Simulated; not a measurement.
The reference is CdO in the rock salt structure (space group Fm-3m, No. 225; a = 4.768 Å).

(Cell as relaxed with PBE.)

Levels (PAW, earlier PAW set): PBE (420 eV, spin-orbit coupling left out); r2SCAN (500 eV, scalar-relativistic without spin-orbit coupling).

Each level relaxes its own structure.

```
base                      PBE    r2SCAN
-------------------  --------  --------
volume per atom      13.55 Å³  13.05 Å³
lattice parameter a   4.768 Å   4.708 Å
```

Perturbation: a fraction x = 0.25 of the O sites is given to Se, ordered in a cell of 8 atoms (starting symmetry Pm-3m) and fully relaxed.

| quantity | PBE | r2SCAN |
|---|---|---|
| deviation of the volume from the linear (Vegard-type) interpolation | +1.3 % | [?] |
| shortest interatomic distance | 2.534 Å | [?] |

Problem. What does r2SCAN give?

Solution. 
- deviation of the volume from the linear (Vegard-type) interpolation, r2SCAN: +1.0 %
- shortest interatomic distance, r2SCAN: 2.503 Å

PBE's deviation of the volume from the linear lies 0.3 % above r2SCAN's; PBE's shortest interatomic distance lies 0.031 Å above r2SCAN's (1.2 %). Neither level is exact; r2SCAN is the comparison here, not a measurement.

These are small ordered cells, not random alloys; other orderings at the same x differ. Whether these cells are dynamically stable was not tested. All final runs are without spin polarisation. This is not the structure that CdSe has at room temperature and ambient pressure.
